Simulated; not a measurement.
Perfect supercell of ferroelectric LiNbO3. Calculation: r2SCAN on PBE geometries, PAW (plane waves to 500 eV).

Input file:

Input:
```yaml
crystal:
  lattice:
    - [-2.59527671, 4.49515113, 0.0]
    - [5.19055343, 0.0, 0.0]
    - [0.0, 0.0, -14.0146927]
  atoms:
    - { symbol: Li, position: [0.0, 0.0, 0.2182839] }
    - { symbol: Li, position: [0.0, 0.0, 0.7182839] }
    - { symbol: Li, position: [0.3333333, 0.6666667, 0.3849506] }
    - { symbol: Li, position: [0.3333333, 0.6666667, 0.8849506] }
    - { symbol: Li, position: [0.6666667, 0.3333333, 0.0516173] }
    - { symbol: Li, position: [0.6666667, 0.3333333, 0.5516173] }
    - { symbol: Nb, position: [0.0, 0.0, 0.4995256] }
    - { symbol: Nb, position: [0.0, 0.0, 0.9995256] }
    - { symbol: Nb, position: [0.3333333, 0.6666667, 0.1661922] }
    - { symbol: Nb, position: [0.3333333, 0.6666667, 0.6661922] }
    - { symbol: Nb, position: [0.6666667, 0.3333333, 0.3328589] }
    - { symbol: Nb, position: [0.6666667, 0.3333333, 0.8328589] }
    - { symbol: O, position: [0.0087981, 0.3808065, 0.2700635] }
    - { symbol: O, position: [0.0087981, 0.6279917, 0.7700635] }
    - { symbol: O, position: [0.038675, 0.3245352, 0.6033968] }
    - { symbol: O, position: [0.038675, 0.7141398, 0.1033968] }
    - { symbol: O, position: [0.2858602, 0.3245352, 0.1033968] }
    - { symbol: O, position: [0.2858602, 0.961325, 0.6033968] }
    - { symbol: O, position: [0.3421315, 0.0474732, 0.9367302] }
    - { symbol: O, position: [0.3421315, 0.2946583, 0.4367302] }
    - { symbol: O, position: [0.3720083, 0.3808065, 0.7700635] }
    - { symbol: O, position: [0.3720083, 0.9912019, 0.2700635] }
    - { symbol: O, position: [0.6191935, 0.6279917, 0.2700635] }
    - { symbol: O, position: [0.6191935, 0.9912019, 0.7700635] }
    - { symbol: O, position: [0.6754648, 0.7141398, 0.6033968] }
    - { symbol: O, position: [0.6754648, 0.961325, 0.1033968] }
    - { symbol: O, position: [0.7053417, 0.0474732, 0.4367302] }
    - { symbol: O, position: [0.7053417, 0.6578685, 0.9367302] }
    - { symbol: O, position: [0.9525268, 0.2946583, 0.9367302] }
    - { symbol: O, position: [0.9525268, 0.6578685, 0.4367302] }
  supercell: [2, 2, 1]
basis:
  ecutwfc: 500
  ecutrho_ratio: 4
  xc_grid: 2
kpoints:
  mp_grid: { grid: [2, 2, 2] }
hamiltonian:
  xc: r2scan
  dispersion: none
  pseudopotentials: { kind: paw }
scf:
  n_extra_bands: 32
  occupations: { method: fermi_dirac, width: 0.01 }
checkpoint:
  write: host.twin.run
  write_every: 1000
output:
  forces: true
  eigenvalues: true
  eigenstates:
    kpoints:
      - [0.0, 0.0, 0.0]
    e_range: [-4.5, 4.5]
    localisation: true
```

Output (later SCF tables left out, long numbers rounded):

```
WARN the atoms were moved onto the symmetric positions of the space group found under crystal.symmetry.tolerance 1.0e-5 (fractional …
WARN dft: RAYON_NUM_THREADS=8 ignored (pool sized by the plan → 8); use --threads N
Pseudopotentials: kind: paw
Pseudopotential: Li, paw, valence charge 3
Pseudopotential: Nb, paw, valence charge 13
Pseudopotential: O, paw, valence charge 6
Functional definition: r2SCAN
Crystal: 120 atoms, lattice volume = 1307.981 Å³
Basis set: ecut = 500 eV, 33189 PW (Γ), exchange–correlation on 160×160×216 points (8 copies of the dense FFT grid, shifted against one another)
Bands: 440, of which v1, the nominal top of the filled ones, is band 408 counted from 1 (407 counted from 0)
Symmetry: 72 space group operations
Space group: R3c (ITA 161), of the structure as read, at distance tolerance 1.1e-4 Å
k-points: 4 of 8
PAW frozen core: Nb, regenerated for the run's functional
PAW frozen core: O, regenerated for the run's functional
Initial density: superposition of atomic densities (neutral atoms: chi_scale 0, normalization atom), corrected by the library's trained network
Initial wavefunctions: pseudopotential atomic-orbital guess
Eigensolver: davidson
Functional: x = r2scan, c = r2scan; τ floored in thin density (d = 2e-4 eV/Å³)
SCF iter   1: F=—  HF=-155535.919795 eV  |F-HF|=—  |Δ(HF+E_count)|=         —  Δρ=1.67e-2  dr2=5.21e0  dr2_τ=6.80e0  ethr=1.77e-3  ⟨swp⟩=6.2  Hψ=6458  notcnv=0
all-band conjugate gradients solve this SCF's bands
preconditioner: auto → Resta (q_TF=auto, 2.522 Å⁻¹)
SCF iter   2: F=—  HF=-155536.300015 eV  |F-HF|=—  |Δ(HF+E_count)|=   3.80e-1  Δρ=7.24e-3  dr2=2.41e-1  dr2_τ=2.82e-1  ethr=6.38e-4  ⟨swp⟩=2.0  Hψ=3130  notcnv=0  defer=61
SCF iter   3: F=—  HF=-155536.289898 eV  |F-HF|=—  |Δ(HF+E_count)|=   1.01e-2  Δρ=3.03e-3  dr2=6.74e-2  dr2_τ=6.97e-3  ethr=2.95e-5  ⟨swp⟩=2.0  Hψ=2918  notcnv=0  defer=61
SCF iter   4: F=—  HF=-155536.285053 eV  |F-HF|=—  |Δ(HF+E_count)|=   4.85e-3  Δρ=1.01e-3  dr2=6.62e-3  dr2_τ=7.88e-4  ethr=8.26e-6  ⟨swp⟩=2.0  Hψ=2630  notcnv=0  defer=61
SCF iter   5: F=—  HF=-155536.285717 eV  |F-HF|=—  |Δ(HF+E_count)|=   6.64e-4  Δρ=1.60e-4  dr2=3.10e-4  dr2_τ=2.01e-5  ethr=8.11e-7  ⟨swp⟩=3.0  Hψ=3730  notcnv=0  defer=61
SCF iter   6: F=—  HF=-155536.285658 eV  |F-HF|=—  |Δ(HF+E_count)|=   5.89e-5  Δρ=1.50e-5  dr2=3.59e-6  dr2_τ=5.02e-7  ethr=3.80e-8  ⟨swp⟩=2.0  Hψ=2424  notcnv=0  defer=61
SCF iter   7: F=—  HF=-155536.288181 eV  |F-HF|=—  |Δ(HF+E_count)|=   2.52e-3  Δρ=3.53e-6  dr2=2.31e-7  dr2_τ=2.35e-8  ethr=4.40e-10  ⟨swp⟩=2.0  Hψ=3110  notcnv=0  defer=61
SCF iter   8: F=-155536.288181 eV  HF=-155536.288181 eV  |F-HF|=9.02e-10  |Δ(HF+E_count)|=   4.76e-8  Δρ=9.35e-7  dr2=1.27e-8  dr2_τ=1.55e-9  ethr=1.23e-11  ⟨swp⟩=9.8  Hψ=6043  notcnv=0
SCF 1 converged in 8 iterations: F = -155536.288181 eV  dr2 = 1.27e-8
NSCF: frozen V_eff on 1 k-points
SCF converged after 8 iterations
Free energy (F): -155536.288181 eV
Harris-Foulkes:  -155536.288181 eV  (|F-HF|=9.02e-10)
Internal energy: -155536.288181 eV  (E = F + TS)
E sigma→0 (E₀):  -155536.288181 eV
Fermi energy:    8.534590 eV
--- Per-component energies (eV) ---
  E_band       = -7282.450966
  E_kinetic    = 22634.340829
  E_local      = -52117.058793  (includes V_loc(G=0)·N_el)
  E_nonlocal   = 5334.426901
  E_hartree    = 17623.626346
  E_xc         = -9633.159157
  E_vxc        = -13683.867067  (∫ρ·V_xc dr)
  E_paw        = -86156.527622  (= ΣΔE_a)
  E_vpaw       = -5570.374917  (= ΣTr[D̂ρ^β])
  E_aug_tail   = 0.068552  (compensation charges beyond the density's cutoff)
  E_vtau       = 872.757615  (kinetic-family band-sum trace: ∫τ·v_τ [+ j·A + Jᵃ·Aᵃ] dr)
  E_ewald      = -53215.087154
  E_core_change = -6.918083  (= ΣΔE_core)
  E_smearing   = -0.000000  (= −TS)
  E_closure    = -0.000000  (closes the sum)
  Σ components = -155536.288181   (vs F -155536.288181, Δ=0.00e0)
  [band-id]    e_kinetic+e_local+e_nonlocal+2·e_hartree+e_vxc+e_vpaw+e_augmentation_tail+e_vtau = -7282.454188   (vs E_band -7282.450966, Δ=-3.22e-3)
--- Forces (eV/Å), atoms counted from 1 ---
  atom   1  Li    -0.00000000     0.00000000     0.01039741
  atom   2  Li    -0.00000000    -0.00000000     0.01039741
  atom   3  Li    -0.00000000     0.00000000     0.01039741
  atom   4  Li    -0.00000000     0.00000000     0.01039741
  atom   5  Li    -0.00000000     0.00000000     0.01039741
  atom   6  Li    -0.00000000     0.00000000     0.01039741
  atom   7  Nb    -0.00000000     0.00000000     0.09023482
  atom   8  Nb     0.00000000     0.00000000     0.09023482
  atom   9  Nb     0.00000000     0.00000000     0.09023482
  atom  10  Nb     0.00000000     0.00000000     0.09023482
  atom  11  Nb     0.00000000     0.00000000     0.09023482
  atom  12  Nb     0.00000000     0.00000000     0.09023482
  atom  13  O      0.09002384    -0.07664915    -0.03362306
  atom  14  O     -0.09002384    -0.07664915    -0.03362306
  atom  15  O      0.02136820     0.11628751    -0.03362306
  atom  16  O     -0.02136820     0.11628751    -0.03362306
  atom  17  O      0.11139203    -0.03963835    -0.03362306
  atom  18  O     -0.11139203    -0.03963835    -0.03362306
  atom  19  O      0.09002384    -0.07664915    -0.03362306
  atom  20  O     -0.09002384    -0.07664915    -0.03362306
  atom  21  O     -0.02136820     0.11628751    -0.03362306
  atom  22  O      0.02136820     0.11628751    -0.03362306
  atom  23  O     -0.11139203    -0.03963835    -0.03362306
  atom  24  O      0.11139203    -0.03963835    -0.03362306
  atom  25  O      0.09002384    -0.07664915    -0.03362306
  atom  26  O     -0.09002384    -0.07664915    -0.03362306
  atom  27  O     -0.02136820     0.11628751    -0.03362306
  atom  28  O      0.02136820     0.11628751    -0.03362306
  atom  29  O     -0.11139203    -0.03963835    -0.03362306
  atom  30  O      0.11139203    -0.03963835    -0.03362306
  atom  31  Li    -0.00000000     0.00000000     0.01039741
  atom  32  Li    -0.00000000     0.00000000     0.01039741
  atom  33  Li    -0.00000000     0.00000000     0.01039741
  atom  34  Li    -0.00000000     0.00000000     0.01039741
  atom  35  Li    -0.00000000    -0.00000000     0.01039741
  atom  36  Li     0.00000000     0.00000000     0.01039741
  atom  37  Nb    -0.00000000     0.00000000     0.09023482
  atom  38  Nb     0.00000000     0.00000000     0.09023482
  atom  39  Nb    -0.00000000     0.00000000     0.09023482
  atom  40  Nb     0.00000000     0.00000000     0.09023482
  atom  41  Nb     0.00000000     0.00000000     0.09023482
  atom  42  Nb     0.00000000     0.00000000     0.09023482
  atom  43  O      0.09002384    -0.07664915    -0.03362306
  atom  44  O     -0.09002384    -0.07664915    -0.03362306
  atom  45  O      0.02136820     0.11628751    -0.03362306
  atom  46  O     -0.02136820     0.11628751    -0.03362306
  atom  47  O      0.11139203    -0.03963835    -0.03362306
  atom  48  O     -0.11139203    -0.03963835    -0.03362306
  atom  49  O      0.09002384    -0.07664915    -0.03362306
  atom  50  O     -0.09002384    -0.07664915    -0.03362306
  atom  51  O     -0.02136820     0.11628751    -0.03362306
  atom  52  O      0.02136820     0.11628751    -0.03362306
  atom  53  O     -0.11139203    -0.03963835    -0.03362306
  atom  54  O      0.11139203    -0.03963835    -0.03362306
  atom  55  O      0.09002384    -0.07664915    -0.03362306
  atom  56  O     -0.09002384    -0.07664915    -0.03362306
  atom  57  O     -0.02136820     0.11628751    -0.03362306
  atom  58  O      0.02136820     0.11628751    -0.03362306
  atom  59  O     -0.11139203    -0.03963835    -0.03362306
  atom  60  O      0.11139203    -0.03963835    -0.03362306
  atom  61  Li     0.00000000     0.00000000     0.01039741
  atom  62  Li    -0.00000000    -0.00000000     0.01039741
  atom  63  Li    -0.00000000    -0.00000000     0.01039741
  atom  64  Li    -0.00000000     0.00000000     0.01039741
  atom  65  Li    -0.00000000     0.00000000     0.01039741
  atom  66  Li     0.00000000     0.00000000     0.01039741
  atom  67  Nb     0.00000000     0.00000000     0.09023482
  atom  68  Nb     0.00000000    -0.00000000     0.09023482
  atom  69  Nb     0.00000000     0.00000000     0.09023482
  atom  70  Nb     0.00000000     0.00000000     0.09023482
  atom  71  Nb     0.00000000     0.00000000     0.09023482
  atom  72  Nb    -0.00000000     0.00000000     0.09023482
  atom  73  O      0.09002384    -0.07664915    -0.03362306
  atom  74  O     -0.09002384    -0.07664915    -0.03362306
  atom  75  O      0.02136820     0.11628751    -0.03362306
  atom  76  O     -0.02136820     0.11628751    -0.03362306
  atom  77  O      0.11139203    -0.03963835    -0.03362306
  atom  78  O     -0.11139203    -0.03963835    -0.03362306
  atom  79  O      0.09002384    -0.07664915    -0.03362306
  atom  80  O     -0.09002384    -0.07664915    -0.03362306
  atom  81  O     -0.02136820     0.11628751    -0.03362306
  atom  82  O      0.02136820     0.11628751    -0.03362306
  atom  83  O     -0.11139203    -0.03963835    -0.03362306
  atom  84  O      0.11139203    -0.03963835    -0.03362306
  atom  85  O      0.09002384    -0.07664915    -0.03362306
  atom  86  O     -0.09002384    -0.07664915    -0.03362306
  atom  87  O     -0.02136820     0.11628751    -0.03362306
  atom  88  O      0.02136820     0.11628751    -0.03362306
  atom  89  O     -0.11139203    -0.03963835    -0.03362306
  atom  90  O      0.11139203    -0.03963835    -0.03362306
  atom  91  Li    -0.00000000     0.00000000     0.01039741
  atom  92  Li    -0.00000000     0.00000000     0.01039741
  atom  93  Li    -0.00000000     0.00000000     0.01039741
  atom  94  Li    -0.00000000     0.00000000     0.01039741
  atom  95  Li    -0.00000000     0.00000000     0.01039741
  atom  96  Li    -0.00000000     0.00000000     0.01039741
  atom  97  Nb     0.00000000     0.00000000     0.09023482
  atom  98  Nb     0.00000000    -0.00000000     0.09023482
  atom  99  Nb    -0.00000000     0.00000000     0.09023482
  atom 100  Nb     0.00000000    -0.00000000     0.09023482
  atom 101  Nb     0.00000000    -0.00000000     0.09023482
  atom 102  Nb    -0.00000000     0.00000000     0.09023482
  atom 103  O      0.09002384    -0.07664915    -0.03362306
  atom 104  O     -0.09002384    -0.07664915    -0.03362306
  atom 105  O      0.02136820     0.11628751    -0.03362306
  atom 106  O     -0.02136820     0.11628751    -0.03362306
  atom 107  O      0.11139203    -0.03963835    -0.03362306
  atom 108  O     -0.11139203    -0.03963835    -0.03362306
  atom 109  O      0.09002384    -0.07664915    -0.03362306
  atom 110  O     -0.09002384    -0.07664915    -0.03362306
  atom 111  O     -0.02136820     0.11628751    -0.03362306
  atom 112  O      0.02136820     0.11628751    -0.03362306
  atom 113  O     -0.11139203    -0.03963835    -0.03362306
  atom 114  O      0.11139203    -0.03963835    -0.03362306
  atom 115  O      0.09002384    -0.07664915    -0.03362306
  atom 116  O     -0.09002384    -0.07664915    -0.03362306
  atom 117  O     -0.02136820     0.11628751    -0.03362306
  atom 118  O      0.02136820     0.11628751    -0.03362306
  atom 119  O     -0.11139203    -0.03963835    -0.03362306
  atom 120  O      0.11139203    -0.03963835    -0.03362306
  max |Σ_I F_I| component: 5.69e-3 eV/Å
--- Band table (eV) ---
  k-point 0: bands = [bands 397 to 418 of 440] ["6.4339", "6.4339", "6.4339", "6.4339", "6.4339", "6.4339", "6.4412", "6.4412", "6.4412", "6.4412", "6.5352", "6.5352", "10.5322", "10.5322", "10.6131", "10.6131", "10.6131", "10.7599", "10.7599", "10.7599", "10.7599", "10.7599"]
  k-point 1: bands = [bands 397 to 418 of 440] ["6.3218", "6.3218", "6.4238", "6.4238", "6.4238", "6.4238", "6.4238", "6.4238", "6.5389", "6.5389", "6.5389", "6.5389", "10.7146", "10.7146", "10.7146", "10.7146", "10.7299", "10.7299", "10.7299", "10.7299", "10.7299", "10.7299"]
  k-point 2: bands = [bands 397 to 418 of 440] ["6.3157", "6.3157", "6.3883", "6.3883", "6.3883", "6.3883", "6.4277", "6.4277", "6.4352", "6.4352", "6.4599", "6.4599", "10.5410", "10.5410", "10.5545", "10.5545", "10.5545", "10.5545", "10.7462", "10.7462", "10.7491", "10.7491"]
  k-point 3: bands = [bands 397 to 418 of 440] ["6.3574", "6.3574", "6.3927", "6.3927", "6.4304", "6.4304", "6.4304", "6.4304", "6.4315", "6.4315", "6.4609", "6.4609", "10.5605", "10.5605", "10.5605", "10.5605", "10.5867", "10.5867", "10.6361", "10.6361", "10.7058", "10.7058"]
```
